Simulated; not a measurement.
**ZnNi3N: response to strain**

Start from ZnNi$_{3}$N in the anti-perovskite structure (space group Pm-3m, No. 221; a = 3.7103 Å; non-magnetic; a cell from a computed database, its experimental status unchecked). Axes: x, y, z lie along the cube axes.

Strains are applied to the cell and any free atomic positions relax; under stress the whole cell relaxes.

The values are results of Kohn–Sham DFT with the PBEsol functional, run with PAW and 420 eV plane waves, spin-orbit coupling left out, not measurements.

Notes on the quantities. pressure: mean of the normal stresses, compression positive; energy relative to the base: free energy F.

```tsv
variant	volume per atom	pressure	energy relative to the base
base	10.22 Å³	0.0 GPa	0 meV/atom
uniaxial strain ε_yy = −1.47 %	10.07 Å³	3.5 GPa	+2.8 meV/atom
uniaxial strain ε_yy = +1.19 %	10.34 Å³	-2.5 GPa	+1.7 meV/atom
uniaxial strain ε_yy = +2.96 %	10.52 Å³	(withheld)	(withheld)
uniaxial stress, 5 GPa tension along x	10.30 Å³	–	+2.8 meV/atom
```

### Question
Complete the table.

### Answer

- uniaxial strain ε_yy = +2.96 %, pressure: -5.8 GPa
- uniaxial strain ε_yy = +2.96 %, energy relative to the base: +9.8 meV/atom

Without a gap, meshes like the base's 13×13×13 leave anisotropic stresses uncertain by several tenths of a GPa, and small strain energies with them. Beyond what the load breaks, stability against distortions was not tested. Seeded moments were not kept for the base. All final runs are without spin polarisation. An odd electron count without spin: ZnNi3N.
